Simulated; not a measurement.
Band offset of MgTe/CdTe (001) on MgTe by the potential line-up, from a (001) superlattice of 6 double layers of MgTe and 6 of CdTe (both in the zinc blende type), in-plane lattice that of MgTe strained by +3 %; the cell holds Mg6Te12Cd6 (MgTe held in this type, which need not be the stable form). Offsets are the edge of CdTe less that of MgTe.

Levels used, each named beside its values: PBE (plane waves to 420 eV, PAW); HSE06 (plane waves to 420 eV, PAW). Geometries and values that name no level are of the first. Spin–orbit coupling is left out; with elements this heavy it can move edges by tenths of an eV. Its k-point mesh 5×5×1, Fermi–Dirac width 0.01 eV. HSE06 ran on meshes of its own (4×4×3); its edges and gaps are taken over the mesh and over extra points off it, mostly where PBE has its edges.

```json
[
 {"quantity (eV)": "valence edge over the bulk's mean potential (HSE06)", "MgTe": "-0.914", "CdTe": "-0.647"},
 {"quantity (eV)": "conduction edge over the same (HSE06)", "MgTe": "2.033", "CdTe": "0.680"}
]
```

In the superlattice the mean electrostatic potential energy in CdTe lies +0.281 eV against that in MgTe (PBE).

Task: Work out the offsets and the type of alignment.

Result: Valence: -0.647 − (-0.914) + (+0.281) = +0.55 eV. Conduction: 0.680 − (2.033) + (+0.281) = -1.07 eV. The junction is type I (straddling).
